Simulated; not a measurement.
```xyz
20
Lattice="3.0937 0.0000 0.0000 -1.5469 2.6793 0.0000 0.0000 0.0000 25.3334" Properties=species:S:1:pos:R:3 pbc="T T T"
Si     0.0000     0.0000    -0.0012
C      0.0000     0.0000     1.9041
Si     0.0000     3.5724     2.5305
C      0.0000     3.5724     4.4303
Si     0.0000     1.7862     5.0639
C      0.0000     1.7862     6.9686
Si     0.0000     3.5724     7.6006
C      0.0000     3.5724     9.5054
Si     0.0000     1.7862    10.1326
C      0.0000     1.7862    12.0321
Si     0.0000     0.0000    12.6656
C      0.0000     0.0000    14.5709
Si     0.0000     1.7862    15.1972
C      0.0000     1.7862    17.0970
Si     0.0000     3.5724    17.7306
C      0.0000     3.5724    19.6353
Si     0.0000     1.7862    20.2673
C      0.0000     1.7862    22.1722
Si     0.0000     3.5724    22.7994
C      0.0000     3.5724    24.6988
```

Computed with PBE (plane waves to 420 eV, PAW). Scalar-relativistic, without spin–orbit coupling; PBE gaps are too small against experiment. Its k-point mesh 9×9×2, Fermi–Dirac width 0.01 eV.

Question: Which polytype is this, and how does it compare with the cubic form?

Answer: SiC 10H (hchhchchhc), stacking ACBCBABCBC, hexagonality 60 %, space group P6_3mc (a stacking that need not occur in nature); +0.1 meV/atom against 3C, layer spacing over a = 0.8189 (ideal 0.8165).
